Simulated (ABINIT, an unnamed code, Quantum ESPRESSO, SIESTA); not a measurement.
# TiN (Fm-3m, 2 atoms in the cell) computed with different codes at matched settings

Self-consistent single point.

```xyz
2
Lattice="0.0000 2.1200 2.1200 2.1200 0.0000 2.1200 2.1200 2.1200 0.0000" Properties=species:S:1:pos:R:3 pbc="T T T"
Ti     0.0000     0.0000     0.0000
N      2.1200     2.1200     2.1200
```

Shared settings, as the unnamed code writes them: kpoints.mp_grid.grid = 18 18 18; scf.occupations.method = fermi_dirac; scf.occupations.width = 0.0073 Ry. Potentials and cutoffs stand in the table.

```tsv
code	model	pressure (GPa)	cutoff
unnamed code	LDA (PW92), default PAW files made with PBE	-14.60	default
SIESTA	LDA PW92, numerical atomic orbitals DZP, PseudoDojo LDA standard norm-conserving potentials (rewritten from UPF to PSML)	-12.01	grid 400 Ry
Quantum ESPRESSO	LDA (PZ), GBRV 1.5 ultrasoft (LDA) pseudopotentials	-13.55	50 Ry
ABINIT	LDA (PW92), PAW (JTH v2.0 LDA PAW)	-13.29	30 Ha
```

All four runs are without spin polarisation, which suits TiN, a non-magnetic metal.

The spread over the programs that give each value: pressure within 2.59 GPa.

SIESTA uses small atom-centred bases, whose incompleteness enters pressures, forces and empty levels differently from a plane-wave cutoff. The unnamed code's pressure is given at a fixed set of plane waves, as the other plane-wave codes print theirs; with its correction for the finite basis it is -13.95 GPa (the shift of 0.65 GPa shows how far the cutoff is from converged). The same LDA comes in different parametrisations, which differ slightly. In the pressure, the unnamed code (by 1.05) and SIESTA (by 1.54) lie more than 1 GPa from the median of the plane-wave programs.

The starting cell has typed, rounded lattice constants, without a prior relaxation at this level.

Left out of this page: GPAW, Elk and FLEUR (not drawn, or without a comparable value).

Keys are those of the unnamed code.
